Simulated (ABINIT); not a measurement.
## A self-consistent single point of SnTe (I4mm, 2 atoms in the cell) with ABINIT

Method of the run: PBEsol, PAW (JTH v2.0 PBE PAW, files made for PBE) (plane waves; ABINIT 10.0.3).

The input file:

```
# SnTe, JTH v2.0 PBE PAW
pp_dirpath "./"
pseudos "Sn.GGA_PBE-JTH.xml, Te.GGA_PBE-JTH.xml"
acell 8.4028000284 8.4028000284 8.4028000284
rprim
         0.0000000000    0.7071067812    0.7071067812
         0.7071067812    0.0000000000    0.7071067812
         0.7071067812    0.7071067812    0.0000000000
natom 2
ntypat 2
znucl 50 52
typat 1 2
xred
         0.0079510000    0.0079510000    0.9920490000
         0.5000000000    0.5000000000    0.5000000000
ecut 20
pawecutdg 40
ixc -116133
occopt 3
tsmear 0.01 eV
nband 15
kptopt 1
ngkpt 3 3 3
nshiftk 1
shiftk 0 0 0
nstep 50
tolvrs 1.0e-10
prtwf 0
prtden 0
enunit 2
```

Log, with long lists cut:

```
 Symmetries : space group I4 m m (#107); Bravais tI (body-center tetrag.)

 -outvars: echo values of preprocessed input variables --------
            acell      8.4028000284E+00  8.4028000284E+00  8.4028000284E+00 Bohr
             ecut      2.00000000E+01 Hartree
           enunit           2
              ixc     -116133
         kptrlatt        3    0    0      0    3    0      0    0    3
          kptrlen      2.52084001E+01
            natom           2
            nband          15
            ngfft          36      36      36
          ngfftdg          48      48      48
             nkpt           6
            nstep          50
             nsym           8
           ntypat           2
           occopt           3
        pawecutdg      4.00000000E+01 Hartree
            rprim      0.0000000000E+00  7.0710678120E-01  7.0710678120E-01
                       7.0710678120E-01  0.0000000000E+00  7.0710678120E-01
                       7.0710678120E-01  7.0710678120E-01  0.0000000000E+00
          spgroup         107
           tolvrs      1.00000000E-10
           tsmear      3.67493254E-04 Hartree
            typat      1  2
           useylm           1
             xred      7.9510000000E-03  7.9510000000E-03  9.9204900000E-01
                       5.0000000000E-01  5.0000000000E-01  5.0000000000E-01
            znucl       50.00000   52.00000

== DATASET  1 ==================================================================

 Real(R)+Recip(G) space primitive vectors, cartesian coordinates (Bohr,Bohr^-1):
 R(1)=  0.0000000  5.9416769  5.9416769  G(1)= -0.0841513  0.0841513  0.0841513
 R(2)=  5.9416769  0.0000000  5.9416769  G(2)=  0.0841513 -0.0841513  0.0841513
 R(3)=  5.9416769  5.9416769  0.0000000  G(3)=  0.0841513  0.0841513 -0.0841513
 Unit cell volume ucvol=  4.1952427E+02 bohr^3
 Angles (23,13,12)=  6.00000000E+01  6.00000000E+01  6.00000000E+01 degrees

 Coarse grid specifications (used for wave-functions):

 getcut: wavevector=  0.0000  0.0000  0.0000  ngfft=  36  36  36
         ecut(hartree)=     20.000   => boxcut(ratio)=   2.12813

 Fine grid specifications (used for densities):

 getcut: wavevector=  0.0000  0.0000  0.0000  ngfft=  48  48  48
         ecut(hartree)=     40.000   => boxcut(ratio)=   2.00642

   2.71771569E+03                                ecore*ucvol(ha*bohr**3)

_setup2: Arith. and geom. avg. npw (full set) are    1791.074    1790.907

--- !BeginCycle
solver: {iscf: 17, nstep: 50, nline: 4, wfoptalg: 10, }
tolerances: {tolvrs: 1.00E-10, }
...

     iter   Etot(hartree)      deltaE(h)  residm     nres2
 ETOT  1  -77.993097069230    -7.799E+01 1.758E-01 6.760E-01
 ETOT  2  -78.076116136905    -8.302E-02 4.135E-03 9.128E-02
 ETOT  3  -78.075740150623     3.760E-04 1.211E-02 1.863E-02
 ETOT  4  -78.075732280923     7.870E-06 1.373E-03 9.820E-04
 ETOT  5  -78.075733789418    -1.508E-06 1.054E-03 4.675E-05
 ETOT  6  -78.075733988116    -1.987E-07 5.434E-05 4.206E-06
 ETOT  7  -78.075734013161    -2.505E-08 5.717E-05 2.585E-07
 ETOT  8  -78.075734015015    -1.853E-09 9.936E-06 6.378E-08
 ETOT  9  -78.075734014790     2.245E-10 5.566E-06 6.395E-10
 ETOT 10  -78.075734014796    -5.329E-12 1.861E-06 2.652E-11

 At SCF step   10       nres2   =  2.65E-11 < tolvrs=  1.00E-10 =>converged.

 Cartesian components of stress tensor (hartree/bohr^3)
  sigma(1 1)=  5.52586206E-06  sigma(3 2)=  0.00000000E+00
  sigma(2 2)=  5.52586206E-06  sigma(3 1)=  0.00000000E+00
  sigma(3 3)=  2.13777810E-06  sigma(2 1)=  0.00000000E+00

 ----iterations are completed or convergence reached----

 reduced coordinates (array xred) for    2 atoms
       0.007951000000      0.007951000000      0.992049000000
       0.500000000000      0.500000000000      0.500000000000
 cartesian forces (eV/Angstrom) at end:
    1     -0.00000000000000    -0.00000000000000     0.05329719939842
    2      0.00000000000000     0.00000000000000    -0.05329719939842
 frms,max,avg= 3.0771152E-02 5.3297199E-02   0.000E+00  0.000E+00  1.784E-02 e/A
 length scales=  8.402800028400  8.402800028400  8.402800028400 bohr
              =  4.446570263369  4.446570263369  4.446570263369 angstroms
 Fermi (or HOMO) energy (hartree) =  -0.03202   Average Vxc (hartree)=  -0.35626
 Eigenvalues (hartree) for nkpt=   6  k points:
 kpt#   1, nband= 15, wtk=  0.03704, kpt=  0.0000  0.0000  0.0000 (reduced coord)
  -0.83459   -0.83459   -0.83433   -0.83433   -0.83433   -0.50640   -0.20586   -0.11224
  -0.11193   -0.11193    0.09234    0.09234    0.09328    0.14256    0.14262
      occupation numbers for kpt#   1
   2.00000    2.00000    2.00000    2.00000    2.00000    2.00000    2.00000    2.00000
   2.00000    2.00000    0.00000    0.00000    0.00000    0.00000    0.00000
 prteigrs : prtvol=0 or 1, do not print more k-points.

 Fermi (or HOMO) energy (eV) =  -0.87140   Average Vxc (eV)=  -9.69429
 Eigenvalues (   eV  ) for nkpt=   6  k points:
 kpt#   1, nband= 15, wtk=  0.03704, kpt=  0.0000  0.0000  0.0000 (reduced coord)
 -22.71033  -22.71029  -22.70334  -22.70318  -22.70318  -13.77974   -5.60161   -3.05408
  -3.04585   -3.04585    2.51270    2.51270    2.53828    3.87935    3.88102
 prteigrs : prtvol=0 or 1, do not print more k-points.

--- !EnergyTerms
comment             : Components of total free energy in Hartree
kinetic             :  1.41367182095574E+01
hartree             :  2.90067860207482E+01
xc                  : -1.08583042292217E+01
Ewald energy        : -5.24546396266085E+01
psp_core            :  6.47808936534165E+00
local_psp           : -7.86008982209922E+01
spherical_terms     :  1.42165125661714E+01
internal            : -7.80757359150038E+01
'-kT*entropy'       :  3.13598230883191E-16
total_energy        : -7.80757359150038E+01
total_energy_eV     : -2.12454882013516E+03
...

-Cartesian components of stress tensor (GPa)         [Pressure= -1.2935E-01 GPa]
- sigma(1 1)=  1.62576447E-01  sigma(3 2)=  0.00000000E+00
- sigma(2 2)=  1.62576447E-01  sigma(3 1)=  0.00000000E+00
- sigma(3 3)=  6.28955925E-02  sigma(2 1)=  0.00000000E+00

 Calculation completed.
```

The run converged in 10 iterations.

The starting cell has typed, rounded lattice constants, without a prior relaxation at this level. Its lattice was rescaled by up to half a per cent. The crystal is rock salt, with one atom moved a little off its site on purpose, which lowers the symmetry to I4mm. The 3×3×3 k-mesh is coarse and misses the L point, where SnTe has its band edges, so the small force and stress are not converged values. Spin–orbit coupling is left out. The potentials were made for another functional than the one used.

These are the values that this program gave, and no reference: the one-centre exchange-correlation terms come from a truncated expansion.
